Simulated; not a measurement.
## C axis length of HgTe (model structure, started from the cinnabar type, P3₂21, No. 154, 6 atoms in the cell) at several levels of theory

No measured value is used here.

```tsv
level (code)	value (Å)
PBE	10.408
PBEsol	…
PBE-D3(BJ)	10.246
```

Q: What belongs in the gaps?

A: 
- PBEsol, value (Å): 10.155

Density-functional levels without +SOC have no spin–orbit coupling. The program's density-functional and Hartree–Fock values are scalar-relativistic unless marked +SOC, with PAW data made under PBE.

A model structure was made by putting elements into a prototype or built by hand; it is no filed structure, need not be a known phase, and can be a saddle point held by its symmetry.
